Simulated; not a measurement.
## Pressure series in SnS

Consider SnS in the GeS type structure (space group Pnma, No. 62; a = 11.1550 Å, b = 3.9998 Å, c = 4.2614 Å).

Cell and atoms are relaxed at each pressure.

All numbers come from PBE-D3(BJ) (plane waves to 420 eV, PAW, no SOC).

Before the change:

- Band gap = 0.70 eV

Task: The aim is a band gap between 1.32 eV and 1.47 eV. Which of these changes reaches it?
A. pressure −2 GPa
B. pressure 15 GPa
C. pressure −1 GPa

Result: A, pressure −2 GPa. It gives 1.39 eV; pressure 15 GPa gives zero; pressure −1 GPa gives 0.81 eV. Changes not listed may reach it too

A case with no gap was solved on a k-mesh chosen for an insulator, which is coarse for it. Load acts through the strain it causes; cell and atoms are relaxed under it. Stability against distortions was not tested. Competing high-pressure phases were not computed. All final runs are without spin polarisation. Along this pressure series the structure jumps between pressure 9 GPa and pressure 15 GPa; cells beyond that are another form of it. The program warned that a D3 coordination switch lies within reach, so dispersion energies are less smooth here. A zero or small gap of SnS under pressure 15 GPa can be the functional's error rather than a property of the material.

The program is a quantum-chemistry and plane-wave code.
